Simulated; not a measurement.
```
CELL_PARAMETERS angstrom
      0.00000    -5.52251    -5.04856
      0.00000     5.51932    -5.04510
      6.39299     0.00159     5.04683
ATOMIC_POSITIONS crystal
  Al 0.67565 0.33634 0.50331
  Al 0.28899 0.46790 0.25000
  Al 0.78899 0.96790 0.25000
  Al 0.42234 0.08304 0.99669
  Mg 0.54561 0.71044 0.75000
  Mg 0.04561 0.21044 0.75000
  Al 0.17565 0.83634 0.50331
  Al 0.92234 0.58304 0.99669
  Ti 0.21129 0.04563 0.25000
  Al 0.82815 0.15989 0.99574
  Al 0.32815 0.65989 0.99574
  Al 0.95395 0.79040 0.75000
  Al 0.08240 0.41415 0.50426
  Al 0.58240 0.91415 0.50426
  Ti 0.71129 0.54563 0.25000
  Al 0.45395 0.29040 0.75000
  N  0.47838 0.14482 0.50119
  N  0.10057 0.27017 0.25000
  N  0.60057 0.77017 0.25000
  N  0.22719 0.89364 0.99881
  N  0.33692 0.50300 0.75000
  N  0.83692 0.00300 0.75000
  N  0.97838 0.64482 0.50119
  N  0.72719 0.39364 0.99881
  N  0.51491 0.35488 0.25000
  N  0.14793 0.49095 0.01617
  N  0.64793 0.99095 0.01617
  N  0.28395 0.08995 0.75000
  N  0.38177 0.72479 0.48383
  N  0.88177 0.22479 0.48383
  N  0.01491 0.85488 0.25000
  N  0.78395 0.58995 0.75000
```

Values marked by level come from PBE (plane waves to 420 eV, PAW); HSE06 (plane waves to 420 eV, PAW). Geometries and values that name no level are of the first. Spin–orbit coupling is left out; the runs are not spin-polarised; PBE gaps are too small against experiment. Its k-point mesh 4×4×4, Fermi–Dirac width 0.01 eV. HSE06 ran on meshes of its own (3×3×3); its edges and gaps are taken over the mesh and over extra points off it, mostly where PBE has its edges.

Q: Give the composition and order of this alloy cell, and its volume, bond lengths and gap.

A: A 32-atom cell of (Al,Mg,Ti)N started in the wurtzite structure, site fractions Al 0.750, Mg 0.125, Ti 0.125, short-range order -0.23 among the nearest mixed sites of the first mixed sublattice (0 is random, a negative value favours unlike neighbours), space group Pm at the end.
| Property | Value |
|---|---|
| volume per atom | 11.13 Å³ |
| Al–N bonds (within 1.22 times the sum of covalent radii) | 1.913 Å on average, from 1.843 to 1.979 (48) |
| Mg–N bonds (within 1.22 times the sum of covalent radii) | 2.068 Å on average, from 2.052 to 2.100 (8) |
| N–Ti bonds (within 1.22 times the sum of covalent radii) | 1.945 Å on average, from 1.938 to 1.954 (8) |
| PBE gap over the mesh and listed points off it | 2.64 eV |
| HSE06 gap (3×3×3 mesh) | 4.05 eV |
